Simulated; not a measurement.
**MgSe: stress against strain**

MgSe (rock salt, Fm-3m, 20.230 Å³/atom at rest) under an equal strain ε in the (111) plane with the normal axis free, as in a coherent film. PBEsol in a plane-wave DFT program (PAW, default set), 420 eV, 10×10×10 Γ-centred mesh, Fermi-Dirac smearing 0.05 eV; ions are relaxed within the symmetry of each cell. Stress is positive for a compressed cell.

Here s stands for strain and y for stress xx.

| strain (%) | stress xx (GPa) |
|---|---|
| -1.25 | 1.79 |
| -0.83 | 1.17 |
| -0.42 | 0.59 |
| 0.00 | 0.00 |
| 0.42 | -0.56 |
| 0.83 | -1.10 |
| 1.25 | -1.63 |
| 2.50 | ? |

**Question.** Fit y against s with a straight line, and predict the withheld value at s = 2.50.

**Answer.** Means: s 0, y 0.037. About the means, the sum of products is -6.6421 and the sum of squares of s is 4.8556; the slope is their ratio. Least squares gives y = 0.037 - 1.3679·s. Residuals (row less fit): 0.043, -0.002, -0.022, -0.037, -0.022, -0.002, 0.043; standard error 0.035 (degrees of freedom: 5). The slope gives the biaxial elastic modulus of this plane = 137 ± 1.6 GPa. At the withheld row, y = 0.037 - 1.3679 × 2.50 = -3.383 GPa. The calculation gives -3.12 GPa, 0.263 GPa above the prediction (5.4 % of the range of y in the table). The row lies outside the fitted rows, so this is an extrapolation. From the scatter of the fitted rows alone, a prediction at this place has a standard error of 0.054 GPa, so the miss is 4.9 times that.

One order more, fitted to all 13 runs of the series, follows each within 0.01, so the miss is the next term of a smooth law. Rows are the converged runs of the series near zero and its far end; series whose fitted rows scatter by over a few per cent of the range, as at a crossing or softening among them, aren't shown in this form. Most that stay on the fit to the last digits aren't either.
